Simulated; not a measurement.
The parent structure is ZrO$_{2}$ (space group P4_2/nmc, No. 137; a = 3.621 Å, c = 5.284 Å). Axes: x, y, z lie along a, b, c of the conventional cell.

One thing is altered: uniaxial strain ε_yy = +2.10 %, all other strain components held at zero; the atoms relax in the strained cell.

Levels (PAW, earlier PAW set): PBE (420 eV, no spin-orbit coupling); r2SCAN (500 eV, no spin-orbit coupling); HSE06 (420 eV, spin-orbit coupling left out); PBE+SOC (420 eV, spin-orbit coupling included).

One geometry, relaxed with PBE, under each level:

```json
[
 {"level": "PBE", "band gap": "3.87 eV", "lowest conduction level above the VBM at special points": "Γ 3.87 eV; Y 4.20 eV; X 4.31 eV; T 4.33 eV", "electron mass": "2.3 mₑ along z, 0.60 mₑ across (at Γ)", "pressure": "-3.91 GPa"},
 {"level": "r2SCAN", "band gap": "4.40 eV", "lowest conduction level above the VBM at special points": "Γ 4.40 eV; Y 4.69 eV; X 4.80 eV; T 4.82 eV", "electron mass": "–", "pressure": "-7.86 GPa"},
 {"level": "HSE06", "band gap": "?", "lowest conduction level above the VBM at special points": "?", "electron mass": "–", "pressure": "–"},
 {"level": "PBE+SOC", "band gap": "3.87 eV", "lowest conduction level above the VBM at special points": "Γ 3.87 eV; Y 4.20 eV; X 4.31 eV; T 4.33 eV", "electron mass": "2.3 mₑ along z, 0.60 mₑ across (at Γ)", "pressure": "-3.91 GPa"}
]
```

Give the withheld HSE06 results.


- HSE06, band gap: 5.50 eV
- HSE06, lowest conduction level above the VBM at special points: Γ 5.50 eV; Y 5.83 eV; X 5.95 eV

Single points use the geometry relaxed with PBE. Their cutoffs differ, which shifts pressures a little. HSE06 was sampled on its mesh, a few special points and the semilocal edge points, so its gap is an upper bound. The spin-orbit shifts are approximate. Masses are band curvatures over ±0.01 Å⁻¹ around the edge. Whether these cells are dynamically stable was not tested. This is not the structure that ZrO2 has at room temperature and ambient pressure. k-point labels follow each cell's own Brillouin zone.
